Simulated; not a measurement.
In2HgTe4: stress against strain

In2HgTe4 (I-4, 34.406 Å³/atom and stress up to 0.01 GPa in the relaxed cell, c along z) under a strain ε along c (axis z), the other axes held. PBEsol in a plane-wave DFT program (PAW, default set), 420 eV, 8×8×8 Γ-centred mesh, Fermi-Dirac smearing 0.05 eV; ions are relaxed, or left where forces stay under 0.02 eV/Å, within the symmetry of each cell. Stress is positive for a compressed cell.

Here s stands for strain and y for stress zz.

| strain (%) | stress zz (GPa) |
|---|---|
| -1.50 | 0.59 |
| -0.75 | 0.29 |
| 0.00 | -0.01 |
| 0.75 | -0.30 |
| 1.50 | -0.58 |
| 3.00 | ? |

Fit y of the 5 rows that show it with a straight line. Means: s 0, y -0.002. About the means, the sum of products is -2.1975 and the sum of squares of s is 5.6250; the slope is their ratio. Least squares gives y = -0.002 - 0.3907·s. Residuals (row less fit): 0.006, -0.001, -0.008, -0.005, 0.008; standard error 0.008 (degrees of freedom: 3). The slope gives the elastic constant C33 = 39.1 ± 0.3 GPa (± standard error of the fit, which holds the terms cut off).

Task: Predict the withheld y at s = 3.00 from the fit, and compare with the calculation.

Result: y = -0.002 - 0.3907 × 3.00 = -1.174 GPa. The calculation gives -1.13 GPa, 0.044 GPa above the prediction (2.6 % of the range of y in the table). The row lies outside the fitted rows, so this is an extrapolation. From the scatter of the fitted rows alone, a prediction at this place has a standard error of 0.013 GPa, so the miss is 3.4 times that.

A polynomial of degree 2 through the 7 other runs of the series gives -1.13 there, so most of the miss is curvature that the fit leaves out. The start is a measured cell from the literature; how it stands against other phases or cation orders wasn't checked. Spin-orbit coupling is left out, which can shift these values for the heavy elements here. Rows are the converged runs of the series near zero and its far end; series whose fitted rows scatter by over a few per cent of the range, as at a crossing or softening among them, aren't shown in this form, nor equations of state whose B0' disagrees with the runs' pressures. Most that stay on the fit to the last digits aren't either.
